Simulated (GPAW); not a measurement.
GPAW is run on Al₂ZnO₄ (Fd-3m, 14 atoms in the cell), and the run fails. The aim is a self-consistent single point with DFT PBE, plane waves, GPAW PAW datasets PBE (gpaw-data 1.0.1).

This input was run:

```python
from ase import Atoms
from ase.units import GPa
from gpaw import GPAW, PW

atoms = Atoms(['Zn', 'Zn', 'Al', 'Al', 'Al', 'Al', 'O', 'O', 'O', 'O', 'O', 'O', 'O', 'O'],
              cell=[[0.000000, 4.042570, 4.042570],
                    [4.042570, 0.000000, 4.042570],
                    [4.042570, 4.042570, 0.000000]],
              positions=[[6.063855, 6.063855, 6.063855],
                         [4.042570, 4.042570, 4.042570],
                         [1.010643, 1.010643, 1.010643],
                         [1.010643, 3.031928, 3.031928],
                         [3.031928, 3.031928, 1.010643],
                         [3.031928, 1.010643, 3.031928],
                         [7.191409, 7.191409, 7.191409],
                         [2.915016, 5.170124, 5.170124],
                         [4.936301, 4.936301, 7.191409],
                         [5.170124, 2.915016, 5.170124],
                         [7.191409, 4.936301, 4.936301],
                         [2.915016, 2.915016, 2.915016],
                         [4.936301, 7.191409, 4.936301]],
              pbc=True)

calc = GPAW(mode=PW(900),
            xc='PBE',
            kpts={'size': (4, 4, 4), 'gamma': True},
            occupations={'name': 'methfessel-paxton', 'width': 0.2, 'order': 1},
            nbands=-6,
            convergence={'density': 1e-05, 'bands': -4},
            symmetry={'symmorphic': False, 'tolerance': 0.0005},
            maxiter=100,
            txt='-')

atoms.calc = calc

energy = atoms.get_potential_energy()
print('Energy (eV):', round(energy, 6))
forces = atoms.get_forces()
print('Forces (eV/Ang):')
print(forces.round(5))
stress = atoms.get_stress()
print('Stress (GPa, Voigt):', (stress / GPa).round(4))
```

Output, abridged:

```
Traceback (most recent call last):
   [... frames left out ...]
ValueError: Array "positions" has wrong length: 13 != 14.
```

### Question
From the messages shown, name the fault and mend the input.

### Answer
The fault is a list of 13 positions for 14 atoms (one oxygen position left out); here the program stops on it instead of giving results. To fix it, put the missing oxygen position back; dropping a symbol instead would change the compound. The program stopped before any SCF iteration.

The sound input it was made from differs as follows (the band settings differ too, but have no part in this error):
```diff
-                         [4.936301, 7.191409, 4.936301]],
+                         [4.936301, 7.191409, 4.936301],
+                         [5.170124, 5.170124, 2.915016]],
-            nbands=-6,
-            convergence={'density': 1e-05, 'bands': -4},
+            nbands=-20,
+            convergence={'density': 1e-05},
```

With that input, the run converged in 23 iterations: free energy E − TS (from the program's reference atoms) -95.0251 eV; largest force (vector length) 0.333 eV/Å (DFT PBE, plane waves, GPAW PAW datasets PBE (gpaw-data 1.0.1)).

On the sound input: the starting cell comes from a database of published, mostly measured structures (it also holds non-ambient and calculated ones), without a prior relaxation at this level.
